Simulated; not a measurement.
```yaml
crystal:
  lattice:
    - [0.02097, 2.43806, 2.43806]
    - [2.43806, 0.02097, 2.43806]
    - [2.45903, 2.45903, 0.00000]
  atoms:
    - { symbol: Be, position: [0.00087, 0.00087, 0.99913] }
    - { symbol: S, position: [0.24913, 0.24913, 0.25087] }
```

No spin polarisation.

Calculations: PBE (PAW; 420 eV plane waves; without spin-orbit coupling). k-mesh 12×12×12 (Γ-centred); smearing 0.05 eV (Fermi–Dirac).

### Question
Predict the stress (xx, yy, zz, yz, xz, xy; compression positive).

### Answer
(0.02, 0.02, 0.00, 0.00, 0.00, -1.42) GPa.

### Question
Predict the valence-band top at Γ (three highest levels, from the VBM).

### Answer
0.00, -0.06, -0.12 eV.

### Question
Predict the band gap.

### Answer
3.07 eV.

### Question
Predict the smallest direct gap.

### Answer
5.47 eV.

The cells carry an imposed strain or load. Stability against distortions was not tested. The cell was made from BeS in the zinc blende structure (space group F-43m, No. 216) by this change: tensor shear ε_xy = +0.86 %.
